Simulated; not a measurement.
**How far PBE and PBEsol part for KBr, 5 layers**

The parent structure is KBr in the rock salt structure (space group Fm-3m, No. 225; a = 6.7055 Å). Axes: x, y, z lie along the cube axes.

(Cell as relaxed with PBE.)

Levels (PAW): PBE (420 eV, no spin-orbit coupling); PBEsol (420 eV, no spin-orbit coupling).

Each level relaxes its own structure.

```csv
base,PBE,PBEsol
volume per atom,37.69 Å³,35.12 Å³
lattice parameter a,12.672 bohr,12.377 bohr
band gap,4.31 eV,4.34 eV
```

Perturbation: a free-standing slab of 5 layers (10 atoms, 2 a layer) is cut normal to the z axis, with 15 Å of vacuum and the in-plane cell held at bulk.

```tsv
quantity	PBE	PBEsol
band gap	4.32 eV	?
shift of the gap caused by the change	+0.01 eV	?
shortest interatomic distance	6.245 bohr	?
```

Problem. Given the PBE results, estimate those of PBEsol.

Solution. 
- band gap, PBEsol: 4.39 eV
- shift of the gap caused by the change, PBEsol: +0.05 eV
- shortest interatomic distance, PBEsol: 6.112 bohr

PBE's band gap lies 0.07 eV below PBEsol's; PBE's shift of the gap caused by the change lies 0.04 eV below PBEsol's; PBE's shortest interatomic distance lies 0.133 bohr above PBEsol's (2.2 %). Neither level is exact; PBEsol is the comparison here, not a measurement.

Whether these cells are dynamically stable was not tested.
